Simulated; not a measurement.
Start of a relaxation of PtTe2 on InS (PtTe2 octahedral (1T); InS a predicted or substrate-bound sheet, here free; layers strained to one cell):

```yaml
crystal:
  lattice:
    - [3.87341, 0.00000, 0.00000]
    - [-1.93670, 3.35447, 0.00000]
    - [0.00000, 0.00000, 29.08000]
  atoms:
    - { symbol: S, position: [0.66667, 0.33333, 0.30949] }
    - { symbol: In, position: [0.33333, 0.66667, 0.35041] }
    - { symbol: In, position: [0.33333, 0.66667, 0.44739] }
    - { symbol: S, position: [0.66667, 0.33333, 0.48831] }
    - { symbol: Te, position: [0.66667, 0.33333, 0.59491] }
    - { symbol: Pt, position: [0.33333, 0.66667, 0.64271] }
    - { symbol: Te, position: [0.00000, 0.00000, 0.69051] }
```

The numbers are results of PBE (plane waves to 420 eV, PAW), not measurements. Scalar-relativistic, without spin–orbit coupling. Its k-point mesh 12×12×1, Fermi–Dirac width 0.05 eV. A dipole correction is on.

Without a dispersion term the force test is met over a range of spacings. Held fixed: the whole cell; free forces relaxed under 0.012 eV/Å.

### Question
What does it relax into, and how much energy is released?

### Answer
The energy falls by 0.395 eV, and the end has space group P3m1, which the start had and the run cannot lower; the largest move of an atom within the cell is 1.080 Å (Te7).

```yaml
crystal:
  lattice:
    - [3.87341, 0.00000, 0.00000]
    - [-1.93670, 3.35447, 0.00000]
    - [0.00000, 0.00000, 29.08000]
  atoms:
    - { symbol: S, position: [0.66667, 0.33333, 0.28321] }
    - { symbol: In, position: [0.33333, 0.66667, 0.32457] }
    - { symbol: In, position: [0.33333, 0.66667, 0.42170] }
    - { symbol: S, position: [0.66667, 0.33333, 0.46319] }
    - { symbol: Te, position: [0.66667, 0.33333, 0.62638] }
    - { symbol: Pt, position: [0.33333, 0.66667, 0.67703] }
    - { symbol: Te, position: [0.00000, 0.00000, 0.72765] }
```
